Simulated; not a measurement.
For PbSe (Cmcm, No. 63; start mp-1063670; another space group than a measured phase of this formula), LDA (plane waves, PAW) gives:

* **equilibrium volume per atom**: 26.69 Å³/atom
* **enthalpy of formation**: -0.478 eV/atom

Task: What does PBE (PAW) give for the same quantities?

Result: 
- equilibrium volume per atom: 30.19 Å³/atom (increases by 13 %)
- formation enthalpy: -0.515 eV/atom (moves by -0.037 eV/atom)

Changes are worked out from the printed values.

Unless a cell is named, each level is at its own relaxed cell (LDA 26.69, PBE 30.19 Å³/atom).

Levels without +SOC leave out spin–orbit coupling, which shifts energies and cells of such heavy elements.

Caveats: the relaxation could not lower the start's symmetry, so the cell can be a saddle point above a distorted one (LDA, PBE). The program's density-functional and Hartree–Fock values are scalar-relativistic unless marked +SOC, with PAW data made under PBE.

A start named mp-… is a Materials Project structure, which can be a computed phase never made.

The program is a first-principles code.
